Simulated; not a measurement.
A periodic model of molten Si64: The frame is taken from the liquid, at a set temperature of 1900 K (the stretch ran at a mean of 2001 K), run with the CHGNet potential and a short-range wall. The volume is set by the preparation, not predicted. It is a model cell: composition and starting density were chosen by hand, and all elements were melted together. Levels lie close to the Fermi energy in this frame, and no moments were tried. The stretch lasted under a few ps.

```
Si
1.0
   10.96501     0.00000     0.00000
    0.00000    10.96501     0.00000
    0.00000     0.00000    10.96501
Si
64
Direct
  0.55922   0.59512   0.13384
  0.84495   0.49329   0.49688
  0.24791   0.09865   0.46991
  0.83816   0.88825   0.70612
  0.85263   0.05225   0.86753
  0.47817   0.45050   0.29686
  0.75410   0.02662   0.40492
  0.20106   0.42894   0.02156
  0.67281   0.59214   0.56938
  0.75200   0.71077   0.00326
  0.92259   0.91104   0.52210
  0.19775   0.52747   0.77938
  0.04473   0.58402   0.20188
  0.23387   0.01316   0.81834
  0.48664   0.23898   0.69623
  0.26853   0.58340   0.58530
  0.02797   0.23808   0.23752
  0.85329   0.12725   0.65035
  0.79740   0.98165   0.08712
  0.64931   0.15416   0.55918
  0.25297   0.25018   0.31504
  0.72579   0.48744   0.80612
  0.42572   0.85559   0.38720
  0.76266   0.33901   0.59898
  0.27917   0.31688   0.78456
  0.97435   0.45977   0.81301
  0.65889   0.27844   0.84165
  0.32409   0.97617   0.26421
  0.66530   0.67008   0.34348
  0.67535   0.33196   0.37677
  0.10955   0.92484   0.55756
  0.62038   0.67678   0.80651
  0.62042   0.12827   0.99978
  0.61891   0.94223   0.91533
  0.38845   0.88539   0.78904
  0.06042   0.88244   0.76498
  0.11953   0.96967   0.33456
  0.46733   0.69036   0.28743
  0.27236   0.52597   0.37001
  0.30863   0.58635   0.95737
  0.03757   0.06804   0.67155
  0.47317   0.64098   0.67973
  0.50661   0.50967   0.92967
  0.91004   0.73275   0.14031
  0.48136   0.05885   0.47842
  0.33017   0.95129   0.03399
  0.54696   0.42522   0.53903
  0.78155   0.85417   0.25269
  0.47262   0.75432   0.01115
  0.80454   0.53590   0.20020
  0.69812   0.80440   0.53097
  0.45361   0.13297   0.16307
  0.99082   0.67497   0.78086
  0.20799   0.20474   0.94177
  0.03139   0.49946   0.59295
  0.36048   0.84062   0.59530
  0.85554   0.33770   0.93117
  0.41791   0.35592   0.09187
  0.60979   0.93198   0.69815
  0.20546   0.20166   0.64059
  0.19670   0.10172   0.13843
  0.13204   0.74933   0.94632
  0.84835   0.24294   0.12496
  0.88680   0.35164   0.32350
```

Calculation: PBE, scalar-relativistic without spin-orbit coupling (plane waves to 420 eV, PAW). Sampling: one k-point at (1/4, 1/4, 1/4); Fermi-Dirac width 0.1 eV; no spin polarisation. One k-point is coarse where levels lie close to the Fermi energy, as here: forces can move by some tenths of an eV/Å on a denser mesh.

**Question.** What static pressure (without the ions' kinetic part) does the frame have on this sampling and cutoff?

**Answer.** -0.3 kbar

**Question.** Give the DFT forces beside those of the CHGNet potential, and the mean absolute difference of the components.

**Answer.** 
| atom | Fx | Fy | Fz | Fx CHGNet | Fy CHGNet | Fz CHGNet |
|---|---|---|---|---|---|---|
| Si1 | 1.72 | -0.79 | -1.27 | 1.62 | -0.94 | -1.27 |
| Si2 | 1.18 | 0.67 | -1.54 | 1.05 | 0.68 | -1.36 |
| Si3 | 1.27 | -0.30 | -0.82 | 1.21 | -0.62 | -0.69 |
| Si4 | -0.58 | -0.70 | 1.85 | -0.85 | -0.35 | 1.71 |
| Si5 | -0.30 | -0.08 | 0.20 | -0.35 | 0.03 | 0.01 |
| Si6 | 0.06 | -0.20 | 0.29 | -0.25 | -0.14 | -0.05 |
| Si7 | 0.85 | -0.81 | 0.31 | 0.39 | -0.74 | 0.14 |
| Si8 | -1.08 | -1.38 | 1.45 | -0.59 | -1.76 | 1.25 |
| Si9 | -0.10 | 0.72 | 0.34 | -0.19 | 0.81 | 0.38 |
| Si10 | -1.16 | 0.18 | -0.21 | -1.00 | -0.05 | -0.19 |
| Si11 | -4.04 | 0.63 | -2.33 | -3.85 | -0.02 | -2.51 |
| Si12 | 0.32 | -0.31 | 0.44 | -0.17 | -0.56 | 0.30 |
| Si13 | 0.78 | -1.21 | -0.02 | 0.44 | -0.80 | 0.09 |
| Si14 | -1.09 | 1.59 | 0.60 | -1.18 | 1.49 | 0.54 |
| Si15 | 0.25 | 0.84 | -0.10 | -0.24 | 0.85 | -0.28 |
| Si16 | 0.36 | 0.50 | -0.35 | 0.37 | 0.61 | -0.53 |
| Si17 | 1.92 | -1.34 | -0.07 | 1.97 | -1.11 | -0.30 |
| Si18 | -2.76 | 0.76 | -0.22 | -2.94 | 1.19 | -0.31 |
| Si19 | -0.14 | 1.17 | -1.33 | -0.29 | 1.06 | -1.14 |
| Si20 | 0.01 | -0.26 | -0.06 | 0.48 | -0.11 | 0.25 |
| Si21 | -0.36 | 0.97 | -0.94 | -0.07 | 0.43 | -0.76 |
| Si22 | 0.38 | -0.47 | -0.12 | 0.64 | -0.60 | -0.30 |
| Si23 | 0.64 | 1.13 | 2.23 | 0.58 | 1.00 | 2.40 |
| Si24 | -0.37 | -0.73 | 1.63 | -0.59 | -1.15 | 1.47 |
| Si25 | 1.55 | 1.69 | 0.45 | 1.91 | 1.82 | 0.38 |
| Si26 | 0.53 | 0.46 | -0.81 | 0.74 | 0.76 | -0.84 |
| Si27 | -0.40 | 0.03 | -0.15 | -0.26 | -0.23 | 0.03 |
| Si28 | 0.04 | 0.20 | -0.88 | 0.03 | 0.29 | -1.09 |
| Si29 | 1.41 | -0.17 | -0.02 | 1.61 | 0.20 | 0.11 |
| Si30 | -0.62 | -0.47 | -0.04 | -0.59 | -0.37 | 0.07 |
| Si31 | 4.99 | -2.27 | -1.38 | 5.57 | -1.93 | -1.83 |
| Si32 | 1.55 | 0.90 | 2.06 | 1.35 | 0.87 | 2.21 |
| Si33 | 0.09 | 0.68 | 1.00 | 0.10 | 0.95 | 1.24 |
| Si34 | 0.11 | -1.49 | -0.18 | 0.10 | -1.66 | -0.01 |
| Si35 | 1.84 | -0.77 | 1.32 | 2.22 | -0.59 | 1.46 |
| Si36 | 0.65 | -0.99 | 1.57 | 0.40 | -1.00 | 1.45 |
| Si37 | -0.31 | 0.52 | -0.32 | -0.38 | 0.22 | 0.18 |
| Si38 | -1.32 | -1.47 | -0.01 | -1.48 | -1.40 | 0.02 |
| Si39 | 0.11 | -0.40 | -0.21 | 0.25 | -0.14 | -0.36 |
| Si40 | 0.25 | 2.17 | -0.75 | -0.07 | 2.21 | -0.57 |
| Si41 | 1.82 | 2.89 | 1.07 | 1.78 | 2.60 | 1.42 |
| Si42 | -2.47 | -0.14 | -2.10 | -2.10 | -0.17 | -2.27 |
| Si43 | 0.55 | -0.79 | 0.18 | 0.60 | -0.55 | 0.15 |
| Si44 | 1.13 | 0.17 | -0.18 | 0.71 | 0.15 | -0.19 |
| Si45 | -1.22 | -0.72 | -0.35 | -1.25 | -0.74 | -0.28 |
| Si46 | 0.20 | -0.31 | 0.50 | 0.04 | -0.07 | 0.09 |
| Si47 | -1.38 | -0.99 | 0.27 | -1.05 | -1.00 | 0.29 |
| Si48 | -0.67 | -0.08 | 1.03 | -0.97 | -0.35 | 1.43 |
| Si49 | -0.44 | 0.93 | -0.87 | 0.10 | 0.87 | -0.66 |
| Si50 | -0.20 | 0.09 | 0.32 | 0.00 | 0.33 | 0.09 |
| Si51 | 0.17 | 0.93 | -0.20 | 0.09 | 0.89 | -0.39 |
| Si52 | -0.15 | 0.40 | -0.37 | -0.09 | 0.44 | -0.69 |
| Si53 | 0.02 | -0.44 | 0.00 | 0.01 | -0.33 | -0.01 |
| Si54 | -0.23 | -0.31 | 0.64 | -0.37 | -0.48 | 0.68 |
| Si55 | 0.60 | 0.51 | 0.84 | 0.63 | 0.16 | 0.91 |
| Si56 | -0.76 | -1.37 | -1.96 | -0.40 | -1.30 | -2.01 |
| Si57 | -0.43 | -0.64 | 0.13 | -0.63 | -0.69 | 0.25 |
| Si58 | -0.44 | -0.24 | -0.02 | -0.36 | -0.02 | 0.33 |
| Si59 | -0.77 | 0.27 | -0.42 | -0.37 | 0.24 | -0.51 |
| Si60 | -1.30 | -0.94 | -0.07 | -1.51 | -0.83 | -0.02 |
| Si61 | -0.50 | 0.55 | -0.20 | -0.62 | 0.83 | 0.04 |
| Si62 | -0.18 | 0.14 | -0.15 | 0.14 | -0.22 | 0.04 |
| Si63 | -0.31 | -0.80 | 0.06 | -0.65 | -0.64 | -0.45 |
| Si64 | -1.25 | 1.66 | 0.23 | -1.37 | 1.70 | 0.47 |
(forces in eV/Å)
Mean absolute difference 0.188 eV/Å against an r.m.s. DFT component of 1.05 eV/Å.
